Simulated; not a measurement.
CdI2 (1×1) on Bi2Se3 (1×1), started at parallel, shifted by (2/3,1/3) (CdI2 octahedral (1T); the planes next to the gap being Se below and I above; facing atoms over hollows or bridges; layers strained to one cell)

Values marked by level come from PBE+D3(BJ) (plane waves to 420 eV, PAW); PBE+D3(BJ) with spin-orbit coupling (plane waves to 420 eV, PAW); HSE06 (plane waves to 420 eV, PAW). Geometries and values that name no level are of the first. Values not marked SOC have no spin–orbit coupling. Its k-point mesh 9×9×1, Fermi–Dirac width 0.01 eV. HSE06 ran on meshes of its own (6×6×1); its edges and gaps are taken over the mesh and over extra points off it, mostly where PBE has its edges. A dipole correction is on.

The gap between facing atomic planes is 3.09 Å and the step of the vacuum level across the stack (top less bottom) is -0.14 eV. The in-plane strain of CdI2 against the same sheet relaxed alone is -2.8 %, the interaction energy of the frozen layers is -18.0 meV/Å² and the interaction energy without the D3 term at this geometry comes out as +2.5 meV/Å². The PBE gap over the mesh and listed points off it is 0.92 eV, indirect (lowest direct gap 1.13 eV) and the valence and conduction edges under the vacuum level of the lower face is 5.92 and 5.00 eV. The HSE06 gap at the same geometry is 1.45 eV and the PBE+SOC gap at the same geometry is 0.41 eV. The valence and conduction offsets, upper less lower, from the shift of the potential inside the sheets is -0.23 and +1.11 eV and the pair of offsets from the separate layers' vacuum levels comes out as -0.08 and +1.26 eV. The alignment of the rigid sheets, which mixing between the layers can blur comes out as type I (straddling).

```xyz
8
Lattice="4.1256 0.0000 0.0000 -2.0628 3.5728 0.0000 0.0000 0.0000 31.9400" Properties=species:S:1:pos:R:3 pbc="T T T"
Se     0.0000     2.3819     9.2348
Bi     2.0628     1.1909    10.8141
Se     0.0000     0.0000    12.7512
Bi     0.0000     2.3819    14.6861
Se     2.0628     1.1909    16.2639
I      0.0000     2.3819    19.3509
Cd     2.0628     1.1909    21.1357
I      0.0000     0.0000    22.9233
```
